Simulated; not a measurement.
The starting structures come from a database of crystals and need not be the phases stable at ambient conditions.

Tunnelling through a barrier is set by its complex band structure: the current falls as exp(−2κd) with the smallest κ.

Given:

```xyz
6
Lattice="4.4324 0.0000 0.0000 -1.4775 6.2733 0.0000 1.4775 3.1367 5.4329" Properties=species:S:1:pos:R:3 pbc="T T T"
Se     0.5741     7.7708     4.0579
Se     3.8583     1.6392     1.3749
Se     3.5290     5.9022     2.1071
Se     0.9034     3.5078     3.3258
Se     2.0515     5.1470     4.7007
Se     2.3809     4.2630     0.7322
```

Space group of this cell: R-3. The cell was relaxed by PBE-D3(BJ); by r2SCAN its mean pressure is 1.0 GPa.

Transport runs along the normal of the first two printed cell vectors, the (110) plane of the conventional cell.

The gap is the functional's own, uncorrected, and κ follows it; spin-orbit coupling is left out. Mid-gap values are interpolated between the computed energies.

Problem. Estimate the band gap and the smallest decay constant κ at mid-gap that r2SCAN returns for this system.

Solution. Gap 1.25 eV on a 8×8×8 mesh; κ = 0.113 1/Å, at (-0.125, 0.167) of the in-plane reciprocal vectors. At the zone centre, at the nearest computed energy, the slowest state has κ = 0.13 1/Å.
